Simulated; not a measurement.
## Response to strain in Mg2Si

The reference is Mg2Si (space group Fm-3m, No. 225; a = 6.3644 Å). Axes: x, y, z lie along the cube axes.

Strains are applied to the cell and any free atomic positions relax; under biaxial strain the out-of-plane vector relaxes too; under stress the whole cell relaxes.

Levels (PAW, earlier PAW set): PBE (420 eV, 9×9×9 k-mesh, no spin-orbit coupling); PBEsol (420 eV, 13×13×13 k-mesh, spin-orbit coupling left out).

The base cell above is that of PBE; each level relaxes its own structures.

Notes on the quantities. energy relative to the base: free energy F.

| case | energy relative to the base, PBE | energy relative to the base, PBEsol |
|---|---|---|
| biaxial strain −3.77 %, plane normal [111], relaxed out of plane | +26 meV/atom | +27 meV/atom |
| biaxial strain −0.74 %, plane normal [111], relaxed out of plane | +0.9 meV/atom | +1.0 meV/atom |
| biaxial strain −0.73 %, plane normal [111], relaxed out of plane | +0.9 meV/atom | +0.9 meV/atom |
| isotropic strain +5.53 % | +85 meV/atom | [?] |
| uniaxial stress, 2 GPa tension along x | +2.6 meV/atom | +2.5 meV/atom |

Task: One entry is withheld; estimate it.

Result: 
- isotropic strain +5.53 %, energy relative to the base, PBEsol: +86 meV/atom

The two levels differ by at most about 1.6 meV/atom. Near ties aside, they put the cases in the same order.

The mesh was chosen for an insulator and is coarse for the gapless case. Beyond what the load breaks, stability against distortions was not tested. The final runs are not spin-polarised.
